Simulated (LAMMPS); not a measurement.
Surface tension of the liquid across the composition of Cu (fcc) with a share x of Cu sites Zr; each row has its own temperature.

Computed with classical MD, pair style eam/fs, file CuZr_mm.eam.fs; code LAMMPS.

```
x     surface tension  T (K)
----  ---------------  -----
0.1   0.57 ± 0.04 N/m   1720
0.25  0.63 ± 0.03 N/m   1860
0.36  0.76 ± 0.03 N/m   1560
0.44  0.83 ± 0.03 N/m   1560
0.5   0.74 ± 0.03 N/m   2090
0.6   0.83 ± 0.03 N/m   1560
0.75  0.81 ± 0.02 N/m   2320
0.9   0.84 ± 0.02 N/m   2460
```

Errors shown are sampling errors alone.
